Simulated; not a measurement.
Start of a relaxation of Al0.125Ga0.875N (wurtzite type, (0001) cell of 16 atoms) strained to AlN (held in plane at the lattice of AlN; the alloy is one fixed pattern in a 16-atom cell, repeated, and so ordered):

```yaml
crystal:
  lattice:
    - [6.26040, 0.00000, 0.00000]
    - [-3.13020, 5.42167, 0.00000]
    - [0.00000, 0.00000, 5.30041]
  atoms:
    - { symbol: Ga, position: [0.16667, 0.33333, 0.00000] }
    - { symbol: Ga, position: [0.16667, 0.83333, 0.00000] }
    - { symbol: Al, position: [0.66667, 0.33333, 0.00000] }
    - { symbol: Ga, position: [0.66667, 0.83333, 0.00000] }
    - { symbol: N, position: [0.16667, 0.33333, 0.37600] }
    - { symbol: N, position: [0.16667, 0.83333, 0.37600] }
    - { symbol: N, position: [0.66667, 0.33333, 0.37600] }
    - { symbol: N, position: [0.66667, 0.83333, 0.37600] }
    - { symbol: Ga, position: [0.33333, 0.16667, 0.50000] }
    - { symbol: Ga, position: [0.33333, 0.66667, 0.50000] }
    - { symbol: Ga, position: [0.83333, 0.16667, 0.50000] }
    - { symbol: Ga, position: [0.83333, 0.66667, 0.50000] }
    - { symbol: N, position: [0.33333, 0.16667, 0.87600] }
    - { symbol: N, position: [0.33333, 0.66667, 0.87600] }
    - { symbol: N, position: [0.83333, 0.16667, 0.87600] }
    - { symbol: N, position: [0.83333, 0.66667, 0.87600] }
```

Computed with PBE (plane waves to 420 eV, PAW). Spin–orbit coupling is left out. Its k-point mesh 6×6×6, Fermi–Dirac width 0.01 eV.

Held fixed: cell quantities a, b, angles; free forces relaxed under 0.015 eV/Å.

Problem. What does it relax into, and how much energy is released?

Solution. The energy falls by 0.143 eV, and the end has space group P3m1, which the start had and the run cannot lower.

```yaml
crystal:
  lattice:
    - [6.26040, 0.00000, 0.00000]
    - [-3.13020, 5.42167, 0.00000]
    - [0.00000, 0.00000, 5.27565]
  atoms:
    - { symbol: Ga, position: [0.16636, 0.33271, 0.00236] }
    - { symbol: Ga, position: [0.16636, 0.83364, 0.00236] }
    - { symbol: Al, position: [0.66667, 0.33333, 0.00118] }
    - { symbol: Ga, position: [0.66729, 0.83364, 0.00236] }
    - { symbol: N, position: [0.16640, 0.33280, 0.37466] }
    - { symbol: N, position: [0.16640, 0.83360, 0.37466] }
    - { symbol: N, position: [0.66667, 0.33333, 0.36230] }
    - { symbol: N, position: [0.66720, 0.83360, 0.37466] }
    - { symbol: Ga, position: [0.33536, 0.16768, 0.50268] }
    - { symbol: Ga, position: [0.33333, 0.66667, 0.50274] }
    - { symbol: Ga, position: [0.83232, 0.16768, 0.50268] }
    - { symbol: Ga, position: [0.83232, 0.66464, 0.50268] }
    - { symbol: N, position: [0.34117, 0.17059, 0.87624] }
    - { symbol: N, position: [0.33333, 0.66667, 0.87396] }
    - { symbol: N, position: [0.82941, 0.17059, 0.87624] }
    - { symbol: N, position: [0.82941, 0.65883, 0.87624] }
```
